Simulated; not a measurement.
**Ni3Pb2S2 (space group R-3m, No. 166; non-magnetic)**

```xyz
7
Lattice="2.7786 1.6042 4.5027 -2.7786 1.6042 4.5027 0.0000 -3.2085 4.5027" Properties=species:S:1:pos:R:3 pbc="T T T"
Ni     0.0000    -1.6042     2.2514
Ni     1.3893     0.8021     2.2514
Ni    -1.3893     0.8021     2.2514
Pb     0.0000     0.0000     6.7541
Pb     0.0000     0.0000     0.0000
S      0.0000     0.0000     9.8081
S      0.0000     0.0000     3.7001
```

Calculations: PBEsol/PAW, no spin-orbit coupling. Settings: 10×10×10 k-points, 0.05 eV Fermi–Dirac smearing.

```json
{
 "volume_per_atom": "17.20 Å³",
 "density": "9.03 g/cm³",
 "band_gap": "zero",
 "total_energy": "-6099.593 eV/atom (σ→0; compares only within this code and set-up)"
}
```

Spin-orbit coupling, missing from the scalar runs, can matter with Pb. Stability against distortions was not tested. Seeded moments were not kept for the base. The final runs are not spin-polarised. Filled and empty bands of Ni3Pb2S2 overlap by about 0.2 eV, so it is a metal at this level.
